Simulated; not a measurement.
Results of PBEsol (plane waves, PAW) for cubic perovskite CsPbCl3 (cubic high-temperature phase).

Input:

Input:
```yaml
crystal:
  lattice:
    - [5.6187766565, 0.0, 0.0]
    - [0.0, 5.6187766565, 0.0]
    - [0.0, 0.0, 5.6187766565]
  atoms:
    - { symbol: Cs, position: [0.0, 0.0, 0.0] }
    - { symbol: Pb, position: [0.5, 0.5, 0.5] }
    - { symbol: Cl, position: [0.5, 0.0, 0.5] }
    - { symbol: Cl, position: [0.0, 0.5, 0.5] }
    - { symbol: Cl, position: [0.5, 0.5, 0.0] }
basis:
  ecutwfc: 520
  ecutrho_ratio: 4
  xc_grid: 2
kpoints:
  mp_grid: { grid: [6, 6, 6] }
hamiltonian:
  xc: pbesol
  dispersion: none
  pseudopotentials: { kind: paw }
scf:
  occupations: { method: fermi_dirac, width: 0.01 }
  convergence: { dr2_threshold: 0.0000000005 }
output:
  forces: true
  stress: true
  eigenvalues: true
```

Output (set-up and result lines):

```
Crystal: 5 atoms, lattice volume = 177.388 Å³
Basis set: ecut = 520 eV, 4801 PW (Γ), exchange–correlation on 90×90×90 points (8 copies of the dense FFT grid, shifted against one another)
Bands: 27, of which v1, the nominal top of the filled ones, is band 22 counted from 1 (21 counted from 0)
Symmetry: 48 space group operations
Space group: Pm-3m (ITA 221), of the structure as read, at distance tolerance 5.6e-5 Å
k-points: 20 of 216
Functional: x = pbesol(κ = 0.804, μ = 0.12345679012345678), c = pbesol(β = 0.046)
SCF iter   1: F=—  HF=-20530.633797 eV  |F-HF|=—  |Δ(HF+E_count)|=         —  Δρ=3.12e-3  dr2=2.73e-2
SCF iter   2: F=—  HF=-20530.625299 eV  |F-HF|=—  |Δ(HF+E_count)|=   8.50e-3  Δρ=1.02e-3  dr2=2.15e-3
  ...
SCF iter   7: F=—  HF=-20530.625028 eV  |F-HF|=—  |Δ(HF+E_count)|=   9.95e-9  Δρ=4.89e-7  dr2=5.36e-10
SCF iter   8: F=-20530.625028 eV  HF=-20530.625028 eV  |F-HF|=2.18e-11  |Δ(HF+E_count)|=  2.36e-10  Δρ=1.04e-7  dr2=2.87e-11
SCF 1 converged in 8 iterations: F = -20530.625028 eV  dr2 = 2.87e-11
SCF converged after 8 iterations
Free energy (F): -20530.625028 eV
Internal energy: -20530.625028 eV  (E = F + TS)
E sigma→0 (E₀):  -20530.625028 eV
Fermi energy:    4.820685 eV
--- Forces (eV/Å), atoms counted from 1 ---
  atom   1  Cs    -0.00000000     0.00000000    -0.00000000
  atom   2  Pb     0.00000000    -0.00000000     0.00000000
  atom   3  Cl    -0.00000000     0.00000000     0.00000000
  atom   4  Cl     0.00000000    -0.00000000     0.00000000
  atom   5  Cl    -0.00000000    -0.00000000     0.00000000
--- Stress (GPa, compression-positive) ---
       -0.000573       0.000000       0.000000
       -0.000000      -0.000573       0.000000
        0.000000       0.000000      -0.000573
  P = ⅓ Tr σ = -0.0006 GPa (-0.006 kbar)
```

The PAW data were made under PBE.

Note: the relaxation could not lower the start's symmetry, so the cell can be a saddle point above a distorted one.
